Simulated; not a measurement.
The parent structure is Al2Cu (space group I4/mcm, No. 140; a = 6.002 Å, c = 4.815 Å). Axes: x, y, z lie along a, b, c of the conventional cell.

The values are results of PBEsol, PAW, 420 eV (spin-orbit coupling left out), not measurements.

One change was made to it. Results:

The largest internal atomic displacement is 0.024 Å; the pressure goes from zero to -0.8 GPa; the energy rises by 3.2 meV/atom; the volume per atom rises by 0.11 Å³ to 14.57 Å³; the band gap is still zero.

**Question.** Which change produced these results?
A. uniaxial strain ε_zz = −1.22 %
B. strain tensor (xx, yy, zz, yz, xz, xy) = (+0.54, +1.00, −0.70, −2.01, +0.17, +0.13) %
C. isotropic strain +0.49 %

**Answer.** B, strain tensor (xx, yy, zz, yz, xz, xy) = (+0.54, +1.00, −0.70, −2.01, +0.17, +0.13) %. For comparison, the energy relative to the base in the other runs: uniaxial strain ε_zz = −1.22 % gives +1.3 meV/atom; isotropic strain +0.49 % gives +1.0 meV/atom.

Without a gap, the k-mesh and 0.05 eV smearing of these runs leave anisotropic stresses uncertain by several tenths of a GPa, and small strain energies with them. Relaxations can't break the symmetry they start with, and stability was not tested. No spin polarisation for Al2Cu.
